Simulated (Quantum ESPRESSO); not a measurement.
# Short convergence ladders for WS2 (R3m, 3 atoms in the cell)

```xyz
3
Lattice="1.5877 -0.9166 6.4703 0.0000 1.8333 6.4703 -1.5877 -0.9166 6.4703" Properties=species:S:1:pos:R:3 pbc="T T T"
W      0.0000     0.0000     0.0630
S      0.0000     0.0000     8.0383
S      0.0000     0.0000     4.9288
```

Base method: LDA (PW92), PseudoDojo standard norm-conserving (LDA) pseudopotentials (plane waves; Quantum ESPRESSO).

Base settings: ecutwfc = 70 Ry; occupations = fixed; potentials = {W: W.upf, S: S.upf}; K_POINTS = automatic 3 3 3 0 0 0; nbnd = 19; conv_thr = 1e-10 Ry.

The count of work is k-points × plane waves × bands × iterations; it is no time. Core times come from one kind of shared machine, to one figure; runs under 30 s give none.

**The plane-wave cutoff**

The second cell is the first with its lattice scaled by 0.98.

The mesh stays at the base's, so the ladder's end is converged at best in this setting alone.

Only quantities that move along the ladder and can be compared are tabulated; the gap is left out on so coarse a mesh.

```tsv
ecutwfc	free energy less the last step's (meV/atom)	energy of the compressed cell less the first (meV/atom)	pressure (GPa)	largest difference of a force vector from the last step's (eV/Å)	count of work / last	core time / last (rough)
24 Ry	1975.10	8.21	-36.64	0.164	0.060	–
28 Ry	1205.90	-1.21	-28.75	0.072	0.068	–
35 Ry	444.42	0.33	-18.03	0.054	0.097	–
38 Ry	268.51	4.83	-14.17	0.028	0.11	–
63 Ry	3.77	2.74	-4.51	0.011	0.23	0.2
70 Ry	2.85	2.58	-4.50	0.008	0.27	0.2
84 Ry	1.72	2.40	-4.49	0.005	0.35	0.4
168 Ry	0.00	2.11	-4.52	0.000	1.0	1
```

Coarsest ecutwfc that holds the energy of the compressed cell less the first within 2 meV/atom of the last step, with all finer ones: 63 Ry, at 0.23 of the last step's count of work and about 0.2 of the last step's time; the step before is off by 2.7 meV/atom.

Coarsest ecutwfc that holds the pressure within 1 GPa of the last step, with all finer ones: 63 Ry, at 0.23 of the last step's count of work and about 0.2 of the last step's time; the step before is off by 9.7 GPa.

State of the free energy at the end of the ladder: still drifting one way, by 2.8 meV/atom over the last two steps, so the last step is no safe reference.

At the lowest cutoff the pressure lies 32.1 GPa under the last step's, the usual sign of Pulay stress in an incomplete plane-wave basis.

**The plane-wave cutoff at other steps, with the same potentials**

The second cell is the first with its lattice scaled by 0.98.

The mesh stays at the base's, so the ladder's end is converged at best in this setting alone.

Only quantities that move along the ladder and can be compared are tabulated; the gap is left out on so coarse a mesh.

```tsv
ecutwfc	free energy less the last step's (meV/atom)	energy of the compressed cell less the first (meV/atom)	pressure (GPa)	largest difference of a force vector from the last step's (eV/Å)	count of work / last	core time / last (rough)
32 Ry	694.25	5.99	-22.27	0.067	0.11	–
49 Ry	32.24	2.62	-6.34	0.013	0.21	–
60 Ry	4.51	2.78	-4.57	0.011	0.28	0.2
105 Ry	1.19	2.34	-4.51	0.004	0.65	0.8
140 Ry	0.00	2.12	-4.52	0.000	1.0	1
```

Coarsest ecutwfc that holds the free energy within 5 meV/atom of the last step, with all finer ones: 60 Ry, at 0.28 of the last step's count of work and about 0.2 of the last step's time; the step before is off by 32 meV/atom.

Coarsest ecutwfc that holds the pressure within 0.5 GPa of the last step, with all finer ones: 60 Ry, at 0.28 of the last step's count of work and about 0.2 of the last step's time; the step before is off by 1.8 GPa.

Coarsest ecutwfc that holds the forces within 0.01 eV/Å of the last step, with all finer ones: 105 Ry; the step before is off by 0.011 eV/Å.

At the lowest cutoff the pressure lies 17.8 GPa under the last step's, the usual sign of Pulay stress in an incomplete plane-wave basis.

On the base run: the starting cell comes from a database of computed structures (which also holds hypothetical and non-ambient phases and stackings), without a prior relaxation at this level. Its lattice was rescaled by up to half a per cent. One atom was moved a little off its site on purpose. In the base run, with a pressure of about -4 GPa the cell is away from its equilibrium volume at this level. In the base run, forces exceed 1 eV/Å.
